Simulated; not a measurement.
BeS (F-43m): electron mass 0.359 mₑ, hole mass 0.645 mₑ, dielectric constants ε∞ = 5.38 and ε₀ = 7.25, effective LO phonon energy 83 meV (band masses from the program with HSE06, rigid bands, cell and atoms relaxed with PBEsol; dielectric constants and zone-centre modes from PBEsol run with an electronic-structure code on its own relaxed cell).

### Question
Estimate a shallow donor's binding energy, its radius and the Mott density in the hydrogenic model.

### Answer
E_d = 13.606 eV × m/ε₀² = 92.9 meV and a = 0.0529 nm × ε₀/m = 1.07 nm; n^(1/3) a = 0.26 gives 1.4e19 cm⁻³. The binding energy exceeds the phonon energy, so the lattice can't fully follow the electron and ε₀ screens too strongly: polaron corrections will be large, and central-cell corrections come on top.

### Question
The gap is indirect. Bracket the binding energy of the indirect exciton, made of an electron at the conduction-band minimum and a hole at the valence-band maximum.

### Answer
The reduced mass is 0.231 mₑ, which gives 59.7 meV with ε₀ and 108 meV with ε∞. The phonon energy lies between the two, so neither limit holds, and the model's value lies between them.

Isotropic masses (harmonic means over directions) and a parabolic band; the masses carry the functional's gap error.
